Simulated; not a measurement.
MgAl2C2 with two functionals

Start from MgAl2C2 (space group P-3m1, No. 164; a = 3.3911 Å, c = 5.8251 Å; a cell from a computed database, its experimental status unchecked).

(Cell as relaxed with PBE.)

Levels (PAW): PBE (420 eV, no SOC); PBEsol (420 eV, no spin-orbit coupling).

Each level relaxes its own structure.

| quantity | PBE | PBEsol |
|---|---|---|
| volume per atom | 11.60 Å³ | ___ |
| lattice parameter a | 3.391 Å | ___ |
| lattice parameter c | 5.825 Å | ___ |
| band gap | 1.72 eV | ___ |
| gap character | indirect, K–Γ (75 % along) → k = (0, 0.455, -1/3) in the run's primitive reciprocal basis | ___ |

### Question
What does PBEsol give?

### Answer

- volume per atom, PBEsol: 11.39 Å³
- lattice parameter a, PBEsol: 3.375 Å
- lattice parameter c, PBEsol: 5.774 Å
- band gap, PBEsol: 1.66 eV
- gap character, PBEsol: indirect, K–Γ (75 % along) → k = (0, 0.455, -1/3) in the run's primitive reciprocal basis

PBE's volume per atom lies 0.21 Å³ above PBEsol's (1.8 %); PBE's lattice parameter a lies 0.016 Å above PBEsol's (0.5 %); PBE's lattice parameter c lies 0.051 Å above PBEsol's (0.9 %); PBE's band gap lies 0.06 eV above PBEsol's; the two agree on the gap character. Neither level is exact; PBEsol is the comparison here, not a measurement.

Whether these cells are dynamically stable was not tested.
